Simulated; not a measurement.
System: GaSe (P-6m2, No. 187). Method: LDA (PAW).

Run with plane-wave cutoff 520 eV, 12×12×2 k mesh (along the axes of the cell as run), Fermi–Dirac smearing 0.01 eV, scalar-relativistic PAW data made under PBE.

Cell (relaxed at this level):

```cif
data_Ga4Se4
_chemical_formula_sum 'Se4 Ga4'
_space_group_name_H-M_alt 'P-6m2'
_space_group_IT_number 187
_space_group_name_Hall 'P -6 2'
_cell_length_a 3.71384
_cell_length_b 3.71384
_cell_length_c 15.63941
_cell_angle_alpha 90.000
_cell_angle_beta 90.000
_cell_angle_gamma 120.000
loop_
_atom_site_label
_atom_site_type_symbol
_atom_site_symmetry_multiplicity
_atom_site_Wyckoff_symbol
_atom_site_fract_x
_atom_site_fract_y
_atom_site_fract_z
_atom_site_occupancy
Se1 Se 2 i 0.66667 0.33333 0.15111 1
Ga1 Ga 2 h 0.33333 0.66667 0.42314 1
Ga2 Ga 2 g 0.00000 0.00000 0.07685 1
Se2 Se 2 g 0.00000 0.00000 0.34894 1
```

**Question.** What does this level give for the band gap?

**Answer.** 
band gap: 0.79 eV (direct)

Spin–orbit coupling is not included.

The program is an electronic-structure code.
